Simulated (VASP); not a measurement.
# SrO: energy against strain

SrO (rock salt, Fm-3m, 17.625 Å³/atom and stress up to 0.06 GPa in the relaxed cell, cube axes along x, y and z) under a strain ε along a cube axis (axis z), the other axes held. PBE in VASP (plane waves, PAW), 600 eV, 10×10×10 Γ-centred mesh, Gaussian smearing 0.05 eV; ions are relaxed, or left where forces stay under 0.02 eV/Å, within the symmetry of each cell.

Here s stands for strain and y for E less E0.

| strain (%) | E less E0 (meV/atom) |
|---|---|
| -3.00 | ? |
| -1.50 | 2.34 |
| -1.00 | 1.06 |
| -0.50 | 0.29 |
| 0.00 | 0.00 |
| 0.50 | 0.15 |
| 1.00 | 0.72 |
| 1.50 | 1.67 |

Taking a parabola for y over the 7 complete rows: Least squares gives y = -0.002 - 0.2021·s + 0.8919·s². Residuals (row less fit): 0.032, -0.032, -0.032, 0.002, 0.030, 0.032, -0.032; standard error 0.039 (degrees of freedom: 4). Twice the quadratic coefficient over the volume, 2 × 0.8919 meV × 10⁴ × 0.1602 / 17.625 Å³, is the elastic constant C11 = 162 ± 3 GPa (± standard error of the fit, which holds the terms cut off).

Task: Predict the withheld y at s = -3.00 from the fit, and compare with the calculation.

Result: y = -0.002 - 0.2021 × (-3.0) + 0.8919 × (-3.0)² = 8.631 meV/atom. The calculation gives 9.54 meV/atom, 0.909 meV/atom above the prediction (9.5 % of the range of y in the table). The row lies outside the fitted rows, so this is an extrapolation. From the scatter of the fitted rows alone, a prediction at this place has a standard error of 0.148 meV/atom, so the miss is 6.1 times that.

A polynomial of degree 3 through the 12 other runs of the series gives 9.49 there, so most of the miss is curvature that the fit leaves out. Rows are the converged runs of the series near zero and its far end, less any whose ions stayed unrelaxed beside relaxed ones; series whose fitted rows scatter by over a few per cent of the range, as at a crossing or softening among them, aren't shown in this form. Most that stay on the fit to the last digits aren't either.
